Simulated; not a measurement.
# Short convergence ladders for KCaF3 (Pm-3m, 5 atoms in the cell)

```
KCaF3
1.0
    4.46828     0.00000     0.00000
    0.00000     4.46828     0.00000
    0.00000     0.00000     4.46828
K Ca F
1 1 3
Direct
  0.50000   0.50000   0.50000
  0.00000   0.00000   0.00000
  0.00000   0.50000   0.00000
  0.50000   0.00000   0.00000
  0.00000   0.00000   0.50000
```

Base method: LDA (PW92), default PAW files made with PBE (plane waves).

Base settings: basis.ecutwfc = 420 eV; kpoints.mp_grid.grid = 6 6 6; hamiltonian.xc = lda; hamiltonian.pseudopotentials = {kind: paw} (the program's default PAW files); scf.occupations.method = fixed.

The count of work is k-points × plane waves × bands × iterations; it is no time. Core times come from one kind of shared machine, to one figure; runs under 30 s give none.

**Zone-centre phonons against the cutoff**

In this ladder: phonons.method = dfpt; phonons.dielectric = true; phonons.rigid_motions = translations.

The mesh stays at the base's, so the ladder's end is converged at best in this setting alone.

Frequencies are those of the unrelaxed cell, without the LO-TO term of polar crystals.

Only quantities that move along the ladder and can be compared are tabulated.

ε∞ and Born charges come from denser meshes that the program picks itself.

| basis.ecutwfc | highest zone-centre frequency (cm⁻¹) | lowest optical frequency (cm⁻¹) | largest Born charge (mean of the diagonal) (e) | mean ε∞ | core time / last (rough) |
|---|---|---|---|---|---|
| 210 eV | 219.5 | -30.2 | 2.382 | 2.036 | 0.1 |
| 250 eV | 308.4 | -66.6 | 2.275 | 2.053 | 0.2 |
| 295 eV | 375.6 | -59.1 | 2.296 | 2.065 | 0.2 |
| 355 eV | 367.1 | 58.9 | 2.311 | 2.070 | 0.3 |
| 420 eV | 366.0 | 63.0 | 2.312 | 2.072 | 0.5 |
| 505 eV | 366.3 | 63.1 | 2.312 | 2.072 | 0.4 |
| 630 eV | 366.3 | 63.1 | 2.312 | 2.072 | 1 |

Coarsest basis.ecutwfc that holds the highest zone-centre frequency within 10 cm⁻¹ of the last step, with all finer ones: 295 eV, at about 0.2 of the last step's time; the step before is off by 58 cm⁻¹.

Coarsest basis.ecutwfc that holds the mean ε∞ within 0.01 of the last step, with all finer ones: 295 eV, at about 0.2 of the last step's time; the step before is off by 0.019.

Coarsest basis.ecutwfc that holds the largest Born charge (mean of the diagonal) within 0.01 e of the last step, with all finer ones: 355 eV, at about 0.3 of the last step's time; the step before is off by 0.016 e.

**The force threshold of a relaxation**

On KCaF₃ (P4mm, 5 atoms in the cell): one atom moved by 0.15 angstrom.

In this ladder: relax = atoms.

The mesh stays at the base's, so the ladder's end is converged at best in this setting alone.

Only quantities that move along the ladder and can be compared are tabulated.

```tsv
relax.f_tol	free energy less the last step's (meV/atom)	largest force left (eV/Å)	relaxation steps	core time / last (rough)
0.2 eV/Å	1.28	0.1752	5	0.5
0.1 eV/Å	0.05	0.0438	6	0.7
0.05 eV/Å	0.05	0.0420	6	0.8
0.03 eV/Å	0.00	0.0013	7	1.0
0.02 eV/Å	0.00	0.0014	7	0.7
0.01 eV/Å	0.00	0.0013	8	1
0.005 eV/Å	0.00	0.0015	8	0.7
0.002 eV/Å	0.00	0.0016	8	0.8
0.001 eV/Å	0.00	0.0000	9	1
```

Coarsest relax.f_tol that holds the free energy within 0.5 meV/atom of the last step, with all finer ones: 0.1 eV/Å; the step before is off by 1.3 meV/atom.

Coarsest relax.f_tol that holds the largest force left within 0.005 eV/Å of the last step, with all finer ones: 0.03 eV/Å; the step before is off by 0.042 eV/Å.

**The size of the supercell around a displaced atom**

On KCaF₃ (Pm-3m, 5 atoms in the cell), and larger cells.

In this ladder: scf.occupations.method = fermi_dirac; scf.occupations.width = 0.05 eV.

Steps: 1 x 1 x 1 supercell, one F atom moved by 0.02 angstrom along z; 2 x 1 x 1 supercell, one F atom moved by 0.02 angstrom along z; and so on, with the mesh thinned in proportion. The last step, from 40 to 60 atoms, lengthens the cell along one axis only, so the close agreement of these two doesn't show that the force is converged with the cell's size along the other axes.

Only quantities that move along the ladder and can be compared are tabulated.

| atoms | largest change of a force by the displacement (eV/Å) | count of work / last |
|---|---|---|
| 5 | 0.1431 | 0.030 |
| 10 | 0.1431 | 0.098 |
| 20 | 0.1431 | 0.15 |
| 40 | 0.1766 | 0.33 |
| 60 | 0.1764 | 1.0 |

Smallest size that holds the largest change of a force by the displacement within 0.0005 eV/Å of the last step, with all finer ones: 40, at 0.33 of the last step's count of work; the step before is off by 0.033 eV/Å.

On the base run: the starting cell comes from a database of computed structures (which also holds hypothetical and non-ambient phases and stackings), without a prior relaxation at this level. Its lattice was rescaled by up to half a per cent. In the base run, with a pressure of about -5 GPa the cell is away from its equilibrium volume at this level.

Left out of this page: 1 run of the series stopped by limits of time or memory.

Keys are those of the program.
